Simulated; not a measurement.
System: rutile IrO₂. Method: r²SCAN (plane waves, PAW).

A relaxed, unreconstructed slab of the (101) face has 36 atoms, two equal faces of 24.637 Å² each and an energy of -156996.2957 eV. A bulk cell of 12 atoms with the same orientation and in-plane k mesh has -52334.1475 eV. Energies are extrapolated to zero smearing.

Run with plane-wave cutoff 500 eV, 10×8×1 k mesh (along the axes of the cell as run), Fermi–Dirac smearing 0.05 eV, scalar-relativistic PAW data made under PBE.

Worked out: γ = (E_slab − N E_bulk per atom)/2A = [-156996.2957 − 36 × (-52334.1475/12)]/(2 × 24.637) = 0.1247 eV/Å². With 16.022 J/m² per eV/Å² this is 2.00 J/m², or 3.07 eV per surface cell and face.
